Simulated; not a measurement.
The parent structure is CdO in the rock salt structure (space group Fm-3m, No. 225; a = 4.690 Å).

Now apply this change: the cell is scaled by 0.9734 in all directions, atoms relaxed at fixed cell.

Levels (PAW): PBEsol (420 eV, no spin-orbit coupling); r2SCAN (500 eV, no spin-orbit coupling).

The geometry is relaxed with PBEsol.

- PBEsol band gap: zero
- PBEsol pressure: 14.3 GPa
- PBEsol gap character: absent

Question: What does r2SCAN give at this geometry for the electron mass, band gap, pressure and gap character?

Answer: The electron mass amounts to 0.17 mₑ (at Γ); the band gap goes from zero to 0.29 eV; the pressure rises by 2.48 GPa (14.3 GPa → 16.7 GPa); the gap character changes from absent to indirect, L → Γ.

Single points use the geometry relaxed with PBEsol. Their cutoffs differ, which shifts pressures a little. The mesh was chosen for an insulator and is coarse for the gapless case. The cells carry an imposed strain or load. Effective masses come from finite differences of ±0.01 Å⁻¹. Whether these cells are dynamically stable was not tested. The final runs are not spin-polarised. The zero or small gap of CdO can change with the level of theory.
